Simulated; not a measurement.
Consider the following.

Host crystal: zinc-blende InP, with a band gap (PBE, scalar-relativistic without spin-orbit coupling).

End structure of O on the 1x1 (110) surface of zinc-blende InP (cut with top plane In + P), one in a 2x1 cell, started at the site 'bridge In-P (span 5.2 Å)':

```
CELL_PARAMETERS angstrom
      8.42871     0.00000     0.00000
      0.00000     5.96000     0.00000
      0.00000     0.00000    27.50000
ATOMIC_POSITIONS crystal
  In 0.25000 0.55028 0.36260
  In 0.75000 0.55028 0.36260
  P  0.00000 0.76054 0.33871
  P  0.50000 0.76054 0.33871
  In 0.00000 0.97719 0.42064
  In 0.50000 0.97719 0.42064
  P  0.25000 0.22817 0.42353
  P  0.75000 0.22817 0.42353
  In 0.25240 0.48064 0.50030
  In 0.74845 0.48051 0.50033
  P  0.00039 0.73088 0.49879
  P  0.50044 0.73711 0.50026
  In 0.00067 0.97571 0.57657
  In 0.50070 0.97315 0.58037
  P  0.25102 0.22927 0.57696
  P  0.75025 0.22924 0.57703
  In 0.26169 0.53575 0.64201
  In 0.73986 0.53551 0.64223
  P  0.00084 0.74962 0.65892
  P  0.50068 0.76842 0.66434
  O  0.00114 0.91778 0.70050
```

Set-up: 21 atoms, 8.9 Å thick at the start under the adsorbate (thin: gaps and levels are the slab's own); mesh 3x4x1; 0.01 eV smearing; dipole correction on; 8 atoms held, the rest relaxed; no symmetry held; spin-polarised, no spin-orbit, no U, no dispersion correction. The starting moment vanished. At the end it is bonded to P. In PBE it is, or lies within 0.03 eV of, the lowest of the starts that converged.

A negative adsorption energy means that the adsorbate is more stable on the surface than in its reference.

Give the change of the step from the bottom to the top vacuum level, against the clean slab at the level the program with PBE.

0.77 eV

Estimate the adsorption energy against ½ O2(g) that PBE returns for this input.

-1.70 eV
